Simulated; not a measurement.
Take KTaO3 in the cubic perovskite structure (space group Pm-3m, No. 221; a = 4.024 Å) as the base.

All numbers come from Kohn–Sham DFT with the PBE functional, run with PAW and 420 eV plane waves, no spin-orbit coupling.

For the base:

* **Smallest direct gap**: 2.78 eV
* **Pressure**: 0.01 GPa

One thing is altered: an isotropic linear strain of −1.20 %; the atoms relax in the strained cell.

Problem. How does this affect the mean gap deformation potential ΔEg/Δln V (Eg is the fundamental gap, indirect from R to Γ), smallest direct gap, pressure and energy relative to the base?

Solution. The mean gap deformation potential ΔEg/Δln V is -2.3 eV; the smallest direct gap rises by 0.07 eV to 2.85 eV; the pressure goes up by 7.39 GPa to 7.40 GPa; the energy goes up by 10 meV/atom.

Spin-orbit coupling, missing from the scalar runs, can matter with Ta. Gaps are read on the SCF mesh and a high-symmetry path. Stability against distortions was not tested.
